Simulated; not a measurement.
The parent structure is CsPbCl3 in the cubic perovskite structure (space group Pm-3m, No. 221; a = 5.7356 Å). Axes: x, y, z lie along the cube axes.

Computed with plane-wave PAW DFT at the PBE level (unnamed code 420 eV), no spin-orbit coupling.

Before the change:

The volume per atom is 37.74 Å³ and the band gap comes out as 2.21 eV. The hole mass is 0.22 mₑ (at R).

Perturbation: biaxial strain −1.09 %, plane normal [111], relaxed out of plane (Cartesian); in-plane vectors clamped, the third vector and the atoms free.

Task: What does the calculation give for the volume per atom, band gap and hole mass after the change?

Result: The volume per atom drops by 0.30 Å³, from 37.74 Å³ to 37.44 Å³; the band gap drops by 0.06 eV (2.21 eV → 2.15 eV); the hole mass goes from 0.22 mₑ (at R) to 0.21 mₑ along k, 0.22 mₑ across (at R).

Spin-orbit coupling, missing from the scalar runs, can matter with Pb. Masses are band curvatures over ±0.01 Å⁻¹ around the edge. Along k means along the line from Γ to the band edge. Whether these cells are dynamically stable was not tested. Many cubic perovskites are stable only at high temperature; tilts and polar distortions were not tested. This is not the structure that CsPbCl3 has at room temperature and ambient pressure.
